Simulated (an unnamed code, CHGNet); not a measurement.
**WBr6 (R-3, No. 148; structure not from a measured cell): properties by level of theory**

```json
[
 {"level (code)": "CHGNet 0.3.0 (CHGNet)", "lattice parameter a (Å)": "7.171", "c axis length (Å)": "20.170"},
 {"level (code)": "CHGNet-r²SCAN (CHGNet)", "lattice parameter a (Å)": "6.459", "c axis length (Å)": "18.340"},
 {"level (code)": "LDA (unnamed code)", "lattice parameter a (Å)": "6.186", "c axis length (Å)": "16.807"},
 {"level (code)": "PBEsol (unnamed code)", "lattice parameter a (Å)": "6.412", "c axis length (Å)": "?"},
 {"level (code)": "r²SCAN-D4 (unnamed code)", "lattice parameter a (Å)": "6.451", "c axis length (Å)": "17.639"},
 {"level (code)": "r²SCAN+rVV10 (unnamed code)", "lattice parameter a (Å)": "?", "c axis length (Å)": "17.476"}
]
```

**Question.** Fill in the missing entries.

**Answer.** 
- PBEsol (unnamed code), c axis length (Å): 17.310
- r²SCAN+rVV10 (unnamed code), lattice parameter a (Å): 6.382

Caveats: the cell moved over 20 % in volume from its start (CHGNet 0.3.0); the relaxation could not lower the start's symmetry, so the cell can be a saddle point above a distorted one (CHGNet 0.3.0, CHGNet-r²SCAN, LDA, PBEsol, r²SCAN-D4, r²SCAN+rVV10). The unnamed code's density-functional and Hartree–Fock values are scalar-relativistic unless marked +SOC, with PAW data made under PBE.
